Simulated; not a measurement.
Start of a relaxation of (Si)4/(GaP)16 zinc blende (110) superlattice on Si:

```yaml
crystal:
  lattice:
    - [3.86904, 0.00000, 0.00000]
    - [0.00000, 5.46735, 0.00000]
    - [0.00000, 0.00000, 39.07520]
  atoms:
    - { symbol: Si, position: [0.00000, 0.00000, 0.00000] }
    - { symbol: Si, position: [0.50000, 0.25000, 0.00000] }
    - { symbol: Si, position: [0.50000, 0.50000, 0.04951] }
    - { symbol: Si, position: [0.00000, 0.75000, 0.04951] }
    - { symbol: Si, position: [0.00000, 0.00000, 0.09902] }
    - { symbol: Si, position: [0.50000, 0.25000, 0.09902] }
    - { symbol: Si, position: [0.50000, 0.50000, 0.14852] }
    - { symbol: Si, position: [0.00000, 0.75000, 0.14852] }
    - { symbol: Ga, position: [0.00000, 0.00000, 0.19834] }
    - { symbol: P, position: [0.50000, 0.25000, 0.19834] }
    - { symbol: Ga, position: [0.50000, 0.50000, 0.24846] }
    - { symbol: P, position: [0.00000, 0.75000, 0.24846] }
    - { symbol: Ga, position: [0.00000, 0.00000, 0.29858] }
    - { symbol: P, position: [0.50000, 0.25000, 0.29858] }
    - { symbol: Ga, position: [0.50000, 0.50000, 0.34871] }
    - { symbol: P, position: [0.00000, 0.75000, 0.34871] }
    - { symbol: Ga, position: [0.00000, 0.00000, 0.39883] }
    - { symbol: P, position: [0.50000, 0.25000, 0.39883] }
    - { symbol: Ga, position: [0.50000, 0.50000, 0.44895] }
    - { symbol: P, position: [0.00000, 0.75000, 0.44895] }
    - { symbol: Ga, position: [0.00000, 0.00000, 0.49908] }
    - { symbol: P, position: [0.50000, 0.25000, 0.49908] }
    - { symbol: Ga, position: [0.50000, 0.50000, 0.54920] }
    - { symbol: P, position: [0.00000, 0.75000, 0.54920] }
    - { symbol: Ga, position: [0.00000, 0.00000, 0.59932] }
    - { symbol: P, position: [0.50000, 0.25000, 0.59932] }
    - { symbol: Ga, position: [0.50000, 0.50000, 0.64945] }
    - { symbol: P, position: [0.00000, 0.75000, 0.64945] }
    - { symbol: Ga, position: [0.00000, 0.00000, 0.69957] }
    - { symbol: P, position: [0.50000, 0.25000, 0.69957] }
    - { symbol: Ga, position: [0.50000, 0.50000, 0.74969] }
    - { symbol: P, position: [0.00000, 0.75000, 0.74969] }
    - { symbol: Ga, position: [0.00000, 0.00000, 0.79982] }
    - { symbol: P, position: [0.50000, 0.25000, 0.79982] }
    - { symbol: Ga, position: [0.50000, 0.50000, 0.84994] }
    - { symbol: P, position: [0.00000, 0.75000, 0.84994] }
    - { symbol: Ga, position: [0.00000, 0.00000, 0.90006] }
    - { symbol: P, position: [0.50000, 0.25000, 0.90006] }
    - { symbol: Ga, position: [0.50000, 0.50000, 0.95018] }
    - { symbol: P, position: [0.00000, 0.75000, 0.95018] }
```

Method: PBE (plane waves to 420 eV, PAW). Scalar-relativistic, without spin–orbit coupling. Its k-point mesh 6×5×1, Fermi–Dirac width 0.01 eV.

Held fixed: cell quantities a, b, angles; free forces relaxed under 0.02 eV/Å.

Question: What does it relax into, and how much energy is released?

Answer: The energy falls by 0.160 eV, and the end has space group Pmn2_1, which the start had and the run cannot lower.

```yaml
crystal:
  lattice:
    - [3.86904, 0.00000, 0.00000]
    - [0.00000, 5.46735, 0.00000]
    - [0.00000, 0.00000, 38.98837]
  atoms:
    - { symbol: Si, position: [0.00000, 0.97518, 0.99983] }
    - { symbol: Si, position: [0.50000, 0.22336, 0.00031] }
    - { symbol: Si, position: [0.50000, 0.46728, 0.05027] }
    - { symbol: Si, position: [0.00000, 0.71653, 0.04870] }
    - { symbol: Si, position: [0.00000, 0.96728, 0.09826] }
    - { symbol: Si, position: [0.50000, 0.21653, 0.09982] }
    - { symbol: Si, position: [0.50000, 0.47518, 0.14869] }
    - { symbol: Si, position: [0.00000, 0.72336, 0.14821] }
    - { symbol: Ga, position: [0.00000, 0.99443, 0.19735] }
    - { symbol: P, position: [0.50000, 0.25237, 0.19845] }
    - { symbol: Ga, position: [0.50000, 0.50948, 0.24835] }
    - { symbol: P, position: [0.00000, 0.76043, 0.24885] }
    - { symbol: Ga, position: [0.00000, 0.00770, 0.29889] }
    - { symbol: P, position: [0.50000, 0.25904, 0.29843] }
    - { symbol: Ga, position: [0.50000, 0.50781, 0.34864] }
    - { symbol: P, position: [0.00000, 0.75907, 0.34892] }
    - { symbol: Ga, position: [0.00000, 0.00775, 0.39897] }
    - { symbol: P, position: [0.50000, 0.25908, 0.39881] }
    - { symbol: Ga, position: [0.50000, 0.50776, 0.44895] }
    - { symbol: P, position: [0.00000, 0.75905, 0.44905] }
    - { symbol: Ga, position: [0.00000, 0.00777, 0.49913] }
    - { symbol: P, position: [0.50000, 0.25908, 0.49907] }
    - { symbol: Ga, position: [0.50000, 0.50777, 0.54919] }
    - { symbol: P, position: [0.00000, 0.75907, 0.54923] }
    - { symbol: Ga, position: [0.00000, 0.00777, 0.59934] }
    - { symbol: P, position: [0.50000, 0.25907, 0.59929] }
    - { symbol: Ga, position: [0.50000, 0.50777, 0.64939] }
    - { symbol: P, position: [0.00000, 0.75908, 0.64945] }
    - { symbol: Ga, position: [0.00000, 0.00776, 0.69957] }
    - { symbol: P, position: [0.50000, 0.25905, 0.69947] }
    - { symbol: Ga, position: [0.50000, 0.50775, 0.74955] }
    - { symbol: P, position: [0.00000, 0.75908, 0.74972] }
    - { symbol: Ga, position: [0.00000, 0.00781, 0.79988] }
    - { symbol: P, position: [0.50000, 0.25907, 0.79960] }
    - { symbol: Ga, position: [0.50000, 0.50770, 0.84963] }
    - { symbol: P, position: [0.00000, 0.75904, 0.85009] }
    - { symbol: Ga, position: [0.00000, 0.00948, 0.90017] }
    - { symbol: P, position: [0.50000, 0.26043, 0.89968] }
    - { symbol: Ga, position: [0.50000, 0.49443, 0.95117] }
    - { symbol: P, position: [0.00000, 0.75237, 0.95007] }
```
